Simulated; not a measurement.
Levels about the gap of amorphous In9Ga9Zn9O37Ag2 (66 atoms in a cell of 857 Å³, 5.93 g/cm³; zone centre alone, so wide bands show as single levels with stretches between that a denser mesh fills), at the geometry that PBE relaxed, where it gives 0.1 GPa on a denser mesh. Exact exchange is cut at the faces of this small cell, which leaves a finite-size error. The participation number counts the atoms over which a state spreads; weights are charges in smoothed Voronoi cells. The levels come from a single point, so bond lengths are those of that geometry. Method of the levels: HSE06, scalar-relativistic without spin-orbit coupling. Sampling: the zone centre alone; Fermi-Dirac width 0.02 eV; no spin polarisation.

It comes from a melt-quench run on a machine-learned potential (CHGNet), relaxed afterwards by DFT. O atoms were pushed apart under 1.9 Å during the dynamics, to hinder bonds among them. The hot cell started wider than the set density and was brought back towards it in steps. It is the lowest in DFT energy of 2 quenches. It is a model cell: composition and starting density were chosen by hand, and all elements were melted together. No dispersion term was used. Its density started from a set value of 6.03 and ended at 5.93 g/cm³. Cooling (nominally 210 K/ps over its main leg) ran many orders faster than in experiment, which tends to leave more defects and strain. One small periodic cell is one sample of the glass; other quenches scatter about these values. Volume and shape were free in the relaxation.

```tsv
E - E(highest filled), eV	filling	participation number	largest on	weight O	weight Ag	weight In	weight Zn
-0.65	filled	19.3	O, 3 neighbours	0.87	0.03	0.02	0.05
-0.50	filled	15.9	O, 3 neighbours	0.84	0.04	0.02	0.08
-0.40	filled	26.1	O, 3 neighbours	0.82	0.06	0.02	0.08
-0.35	filled	15.6	O, 4 neighbours	0.75	0.18	0.02	0.04
-0.24	filled	11.7	O, 3 neighbours	0.84	0.07	0.02	0.04
-0.16	filled	7.3	Ag, 5 neighbours	0.67	0.27	0.01	0.04
0.00	filled	7.5	O, 5 neighbours	0.60	0.35	0.01	0.03
1.87	empty	57.0	Ag, 5 neighbours	0.48	0.07	0.21	0.13
4.67	empty	23.0	Ag, 5 neighbours	0.51	0.23	0.13	0.05
4.76	empty	18.4	In, 6 neighbours	0.55	0.02	0.31	0.06
4.90	empty	24.9	In, 4 neighbours	0.55	0.08	0.25	0.07
5.15	empty	35.6	In, 5 neighbours	0.55	0.02	0.23	0.13
5.28	empty	40.1	In, 6 neighbours	0.57	0.02	0.20	0.10
5.31	empty	36.8	In, 5 neighbours	0.57	0.02	0.24	0.09
```

Most localised among these is the filled level at -0.16 eV, with its largest single share on a Ag atom, which has 5 neighbours (O 2.42 Å, O 2.48 Å, O 2.49 Å, O 2.51 Å, Ag 2.70 Å).
